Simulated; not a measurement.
# A computed series for ScCuO2: pressure series

Start from ScCuO2 (space group P6_3/mmc, No. 194; a = 3.203 Å, c = 11.284 Å).

Cell and atoms are relaxed at each pressure.

Method: PBEsol (PAW, spin-orbit coupling left out).

```
variant           width of the top valence band  shortest interatomic distance
----------------  -----------------------------  -----------------------------
base                                    0.60 eV                        1.811 Å
pressure −2 GPa                         0.58 eV                        1.817 Å
pressure −1 GPa                         0.59 eV                        1.814 Å
pressure 0.9 GPa                        0.61 eV                        1.809 Å
pressure 2.1 GPa                        0.62 eV                        1.806 Å
pressure 4.5 GPa                            ___                            ___
pressure 9 GPa                          0.68 eV                            ___
pressure 15 GPa                         0.73 eV                        1.776 Å
pressure 30 GPa                         0.85 eV                        1.749 Å
```

Question: Fill in the withheld entries from the trend.

Answer: 
- pressure 4.5 GPa, width of the top valence band: 0.64 eV
- pressure 4.5 GPa, shortest interatomic distance: 1.799 Å
- pressure 9 GPa, shortest interatomic distance: 1.789 Å

The levels and masses belong to the bands next to the band gap. Load acts through the strain it causes; cell and atoms are relaxed under it. Stability against distortions was not tested. No other phases were tried under pressure. No Hubbard U is applied. All final runs are without spin polarisation.
